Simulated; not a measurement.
Base system: Li2S in the anti-fluorite structure (space group Fm-3m, No. 225; a = 5.706 Å). Axes: x, y, z lie along the cube axes.

The change: tensile biaxial strain of 2.50 % in the plane normal to [001], as in epitaxy on a mismatched substrate; the out-of-plane cell vector and the atoms relax.

All numbers come from PBE (PAW; 420 eV plane waves; no SOC).

Q: Give the band edges at the high-symmetry points of the new zone, measured from its valence-band maximum.

A: 
| point | valence edge (eV) | conduction edge (eV) |
|---|---|---|
| Γ | 0.00 | 3.98 |
| X | -1.34 | 3.39 |
| P | -1.70 | 5.49 |
| N | -0.46 | 5.77 |
| M | -1.51 | 3.26 |
| S | -1.29 | 4.24 |
| S₀ | -1.29 | 4.24 |
| R | -1.73 | 5.18 |
| G | -1.73 | 5.18 |

The gap is 3.26 eV, indirect, Γ → M.

No phonon test of stability was made. k-point labels follow each cell's own Brillouin zone.
